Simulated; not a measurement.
Consider NbC in the rock salt structure (space group Fm-3m, No. 225; relaxed with 0.1 eV smearing).

```
NbC
1.0
    0.00000     2.24108     2.24108
    2.24108     0.00000     2.24108
    2.24108     2.24108     0.00000
C Nb
1 1
Direct
  0.00000   0.00000   0.00000
  0.50000   0.50000   0.50000
```

Cartesian axes are those of the cell as printed.

All numbers come from r2SCAN (plane waves to 500 eV, PAW, scalar-relativistic without spin-orbit coupling).

Before the change:

- Pressure = 0.0 GPa
- Shortest interatomic distance = 2.241 Å

Perturbation: tensor shear ε_yz = −0.90 % (engineering shear γ = -0.0180), atoms relaxed at fixed cell.

**Question.** Estimate the effect on the pressure, energy relative to the base and shortest interatomic distance.

**Answer.** The pressure (mean of the normal stresses, compression positive) stays 0.0 GPa; the energy goes up by 2.1 meV/atom; the shortest interatomic distance remains 2.241 Å.

The cells carry an imposed strain or load. Whether these cells are dynamically stable was not tested. The final runs are not spin-polarised. An odd electron count without spin: NbC.

The program is a first-principles code.
